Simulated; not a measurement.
KNbO₃ (Amm2, No. 38) was calculated with PBE0 (plane waves, PAW).

Run with plane-wave cutoff 460 eV, 6×6×6 k mesh, Fermi–Dirac smearing 0.01 eV, no spin polarisation, scalar-relativistic PAW data made under PBE.

Cell (relaxed at this level):

```cif
data_K2Nb2O6
_chemical_formula_sum 'K2 Nb2 O6'
_space_group_name_H-M_alt 'Amm2'
_space_group_IT_number 38
_space_group_name_Hall 'A 2 -2'
_cell_length_a 3.94354
_cell_length_b 5.71936
_cell_length_c 5.75531
_cell_angle_alpha 90.000
_cell_angle_beta 90.000
_cell_angle_gamma 90.000
loop_
_space_group_symop_operation_xyz
  'x, y, z'
  '-x, -y, z'
  '-x, y, z'
  'x, -y, z'
  'x, y+1/2, z+1/2'
  '-x, -y+1/2, z+1/2'
  '-x, y+1/2, z+1/2'
  'x, -y+1/2, z+1/2'
loop_
_atom_site_label
_atom_site_type_symbol
_atom_site_symmetry_multiplicity
_atom_site_Wyckoff_symbol
_atom_site_fract_x
_atom_site_fract_y
_atom_site_fract_z
_atom_site_occupancy
K1 K 2 b 0.50000 0.50000 0.01021 1
Nb1 Nb 2 a 0.00000 0.00000 0.99430 1
O1 O 4 d 0.00000 0.25568 0.28372 1
O2 O 2 b 0.50000 0.50000 0.53607 1
```
(The calculation used a cell of 5 atoms; values per cell refer to that cell.)

What does this level give for the band gap and smallest direct gap on the k points sampled?


- band gap: 4.37 eV (on the SCF k mesh)
- smallest direct gap on the k points sampled: 5.32 eV

Spin–orbit coupling is not included.

The computed numbers hold no vibrational or temperature effects.

Computing time: about 28 core-minutes (a rough figure).
